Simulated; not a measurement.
Here is the system:

```
CsCl
1.0
    4.20527     0.00000     0.00000
    0.00000     5.94714     0.00000
    0.00000     0.00000    15.00000
Cs Cl
1 1
Direct
  0.00000   0.25000   0.50000
  0.50000   0.75000   0.50000
```

No spin polarisation.

Computed with PBE (plane waves to 420 eV, PAW, no spin-orbit coupling). Settings: 8×6×1 k-points, 0.05 eV Fermi–Dirac smearing. The cell is a slab with vacuum along z.

**Question.** Predict the gap character, valence-band top at Γ and band gap.

**Answer.** 
* **Gap character**: direct at Γ
* **Valence-band top at Γ (three highest levels, from the VBM)**: 0.00, -0.43, -0.51 eV
* **Band gap**: 3.48 eV

No phonon test of stability was made. The cell was made from CsCl in the CsCl type structure (space group Pm-3m, No. 221) by this change: a free-standing slab of 1 layer (2 atoms, 2 a layer) is cut normal to [110], with 15 Å of vacuum and the in-plane cell held at bulk; forces were under the threshold from the start, so the atoms kept their bulk positions.

The program is a first-principles code.
